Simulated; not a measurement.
Consider the surface energy of the Au(111) slab, the mean of its two faces. Reaction: 16 Au (fcc) → cell A.

A: a slab of Au (fcc, Fm-3m) cut along (111), 16 atoms, hexagonal cell of 2.94 Å (7.5 Å²), symmetry P-3m1 within 0.02 Å, 36.0 Å thick under 16 Å of vacuum, in-plane vectors held at the crystal's; planes from bottom to top: Au × 16; all atoms within 0.5 Å of the crystal's sites, in a cell too small to show a reconstruction; spin state with PBE: run without spin.

Setting: static, neutral cells (PAW) whose structures rest at the PBE level. The program runs with its default PAW set. Other levels take these structures. The lattices are those relaxed with PBE, so at other levels the solids can be strained, which adds to the spread. A dispersion term (D3(BJ), or D4 for r2SCAN) was computed beside these levels and is taken off wherever the name lacks it. The runs are scalar-relativistic, without spin-orbit coupling.

Measured surface energy, not of this face alone: 1.50 J/m² (liquid surface tension extrapolated to 0 K by a phenomenological method; average over faces; as tabulated in Patra and co-workers, 2017, arXiv:1702.08515). It is no value for one ideal face, so it sets the scale and ranks no level.

Question: What do the levels (PBE, LDA, PBEsol, RPBE, r2SCAN) give beside the measured value?

Answer: 
| Functional | computed (J/m²) | computed less measured |
|---|---|---|
| PBE | 0.73 | -0.77 |
| LDA | 1.22 | -0.28 |
| PBEsol | 1.06 | -0.44 |
| RPBE | 0.51 | -0.99 |
| r2SCAN | 0.92 | -0.58 |

The levels shown span 0.71 J/m², from RPBE (0.51) to LDA (1.22).
